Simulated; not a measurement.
**Na2S, pressure series**

Start from Na2S in the anti-fluorite structure (space group Fm-3m, No. 225; a = 6.5014 Å).

Cell and atoms are relaxed at each pressure.

Level of theory: plane-wave PAW DFT at the PBEsol level (unnamed code 420 eV), no spin-orbit coupling.

```
P (GPa)  V (Å³/atom)
-------  -----------
-2.00         24.828
-0.98         23.743
0.30          22.676
0.70          22.390
1.51          21.869
3.01          21.038
5.01          20.140
10.01         18.496
```

A third-order Birch–Murnaghan fit to these points gives V₀ = 22.90 Å³/atom, B₀ = 29 GPa and B₀′ = 4.3. At pressure 10 GPa the volume is 80.8 % of V₀.

Between the base and pressure 3 GPa the gap moves from 2.43 eV to 2.71 eV, a mean slope of 95 meV/GPa.

Load acts through the strain it causes; cell and atoms are relaxed under it. No phonon test of stability was made. No other phases were tried under pressure.
